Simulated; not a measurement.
Take KBr in the rock salt structure (space group Fm-3m, No. 225) as the base.

```
CELL_PARAMETERS angstrom
      0.00000     3.27453     3.27453
      3.27453     0.00000     3.27453
      3.27453     3.27453     0.00000
ATOMIC_POSITIONS crystal
  K  0.00000 0.00000 0.00000
  Br 0.50000 0.50000 0.50000
```

Cartesian axes are those of the cell as printed.

Calculations: DFT with PBEsol, PAW potentials and a 420 eV plane-wave cutoff, no spin-orbit coupling.

One thing is altered: every lattice vector is shortened by 2.00 %; the atoms relax in the strained cell.

**Question.** Predict the stress tensor and what it implies for the stiffness.

**Answer.** Stress of the strained cell less that of the base (GPa, compression positive):
```
   1.09    0.00    0.00
   0.00    1.09    0.00
   0.00    0.00    1.09
```

Then B = −ΔP/(ΔV/V₀) with ΔV/V₀ = -0.0588 gives secant stiffness values (nonlinear terms included at this strain): B ≈ 18 GPa.

As a check, the harmonic strain energy −½ V₀ Δσ:ε is 7.1 meV/atom; the computed energy rise is 6.7 meV/atom.

Stability against distortions was not tested.
